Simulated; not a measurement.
Consider this model of molten Si₂₄O₁₈C₁₂N₁₂H₆. The frame is taken from the liquid, at a set temperature of 3100 K (mean kinetic temperature of the stretch 2918 K), run with the CHGNet potential and a short-range wall. O and N atoms were pushed apart under 1.9 Å during the dynamics, to hinder bonds among them. The volume is set by the preparation, not predicted. It is a model cell: composition and starting density were chosen by hand, and all elements were melted together. Levels lie close to the Fermi energy in this frame, and no moments were tried. The stretch lasted under a few ps.

```
CELL_PARAMETERS angstrom
      9.81276     0.00000     0.00000
      0.00000     9.81276     0.00000
      0.00000     0.00000     9.81276
ATOMIC_POSITIONS crystal
  Si 0.90612 0.51675 0.28291
  Si 0.79879 0.73510 0.50814
  Si 0.84080 0.34251 0.98693
  Si 0.62176 0.78613 0.76932
  Si 0.04825 0.42303 0.71708
  Si 0.56946 0.73181 0.37106
  Si 0.75508 0.35644 0.62804
  Si 0.73271 0.96585 0.25744
  Si 0.41293 0.88712 0.07378
  Si 0.36300 0.33147 0.39811
  Si 0.39243 0.51462 0.79170
  Si 0.64114 0.47298 0.79960
  Si 0.21262 0.83605 0.21969
  Si 0.69309 0.74660 0.05605
  Si 0.27026 0.93971 0.82592
  Si 0.95468 0.64154 0.02835
  Si 0.32097 0.26327 0.12435
  Si 0.09260 0.80939 0.48356
  Si 0.33851 0.04086 0.56426
  Si 0.74744 0.23803 0.35935
  Si 0.54427 0.47783 0.19602
  Si 0.03174 0.78356 0.76562
  Si 0.02038 0.08599 0.28667
  Si 0.84079 0.92337 0.04487
  O  0.91511 0.04895 0.75130
  O  0.90399 0.17417 0.38126
  O  0.56156 0.61487 0.74747
  O  0.23367 0.90954 0.55141
  O  0.66652 0.10332 0.29122
  O  0.51637 0.41183 0.34879
  O  0.92645 0.44380 0.61943
  O  0.46427 0.66452 0.24778
  O  0.35094 0.15464 0.45595
  O  0.76615 0.62535 0.11619
  O  0.85864 0.64231 0.39228
  O  0.23626 0.31569 0.28586
  O  0.79740 0.36843 0.25684
  O  0.72771 0.45105 0.93578
  O  0.96562 0.47898 0.09968
  O  0.55421 0.76929 0.91597
  O  0.38216 0.99663 0.96947
  O  0.72289 0.88601 0.41001
  C  0.12551 0.80846 0.00883
  C  0.32120 0.08894 0.73540
  C  0.35732 0.49785 0.98447
  C  0.53536 0.98823 0.58589
  C  0.17656 0.52903 0.51601
  C  0.41558 0.41334 0.08504
  C  0.45843 0.25916 0.81875
  C  0.00976 0.86167 0.04805
  C  0.90455 0.95494 0.83217
  C  0.33402 0.20514 0.79761
  C  0.20203 0.43528 0.61028
  C  0.23702 0.23948 0.93790
  N  0.08641 0.92215 0.31637
  N  0.09991 0.27569 0.93152
  N  0.20891 0.71640 0.09879
  N  0.95184 0.78992 0.58763
  N  0.52637 0.84710 0.62951
  N  0.21985 0.78739 0.77962
  N  0.25892 0.48946 0.70933
  N  0.13894 0.63292 0.47073
  N  0.94531 0.63949 0.83592
  N  0.70231 0.21514 0.51726
  N  0.50676 0.37616 0.82598
  N  0.57843 0.85205 0.20770
  H  0.74187 0.12057 0.54903
  H  0.41472 0.13959 0.16018
  H  0.88854 0.56098 0.78781
  H  0.26079 0.50682 0.04054
  H  0.62645 0.07347 0.64671
  H  0.06682 0.22233 0.84474
```

Method: PBE, scalar-relativistic without spin-orbit coupling (plane waves to 420 eV, PAW). Sampling: the zone centre alone; Fermi-Dirac width 0.1 eV; no spin polarisation. One k-point is coarse where levels lie close to the Fermi energy, as here: forces can move by some tenths of an eV/Å on a denser mesh.

### Question
What static pressure (without the ions' kinetic part) does the frame have on this sampling and cutoff?

### Answer
3.33 GPa

### Question
Predict the force on each atom.

### Answer

```csv
atom,Fx,Fy,Fz
Si1,0.69,-1.26,-0.23
Si2,-2.25,2.51,2.60
Si3,2.27,-1.58,0.79
Si4,2.08,-0.04,-4.45
Si5,1.24,-1.90,3.38
Si6,-1.57,0.46,-1.99
Si7,1.51,-0.21,0.04
Si8,-1.22,-4.51,-0.61
Si9,1.56,-4.05,6.24
Si10,-1.45,-1.67,1.76
Si11,0.84,2.18,3.80
Si12,2.75,-0.70,-2.38
Si13,1.50,1.91,1.25
Si14,-4.93,5.95,-1.07
Si15,0.34,1.75,1.84
Si16,0.02,-0.48,-0.08
Si17,-1.08,-0.68,0.22
Si18,2.26,2.20,-0.63
Si19,1.97,-2.24,0.31
Si20,2.33,-0.59,-3.25
Si21,-1.05,2.60,0.67
Si22,-1.06,0.21,-0.30
Si23,-0.42,1.39,-1.21
Si24,0.20,1.64,-1.48
O25,-0.54,-0.85,1.73
O26,2.32,-2.04,-0.58
O27,-1.18,-2.67,-0.14
O28,-1.57,-1.12,-1.81
O29,-1.35,5.40,-0.23
O30,-0.98,-2.28,1.31
O31,-5.19,-0.69,-2.91
O32,0.17,-4.06,0.65
O33,0.24,4.16,-2.93
O34,1.90,-3.31,1.36
O35,0.67,-2.19,-3.03
O36,1.58,-0.35,-2.06
O37,-1.43,0.51,1.35
O38,-0.20,1.93,0.22
O39,-0.63,0.40,-1.68
O40,-0.55,0.92,6.22
O41,-1.06,1.07,-3.71
O42,2.51,-0.78,0.51
C43,2.88,-0.10,2.02
C44,-3.22,-4.46,-2.53
C45,-0.36,-0.11,0.56
C46,-0.41,-3.30,3.75
C47,0.10,0.35,-1.67
C48,1.31,1.31,-1.12
C49,0.57,-1.46,0.28
C50,-0.60,-1.80,-0.12
C51,0.72,0.69,-2.00
C52,-0.32,2.62,5.44
C53,-2.11,-3.89,-6.00
C54,-2.10,1.24,0.93
N55,-0.30,-2.40,2.49
N56,3.46,-3.15,-1.48
N57,-1.88,-0.24,-3.88
N58,2.33,0.95,0.99
N59,0.61,4.51,-0.34
N60,-3.11,-1.67,-0.37
N61,3.28,2.35,5.59
N62,0.13,3.03,-1.74
N63,0.61,-0.12,2.06
N64,-0.36,2.91,4.31
N65,-0.70,1.76,-1.96
N66,2.42,1.64,-2.82
H67,-0.18,0.87,-0.23
H68,-0.68,0.92,-0.01
H69,0.68,1.74,0.50
H70,-0.98,0.77,-1.52
H71,-2.82,-2.54,-1.06
H72,-0.19,0.59,0.44
```
(forces in eV/Å)
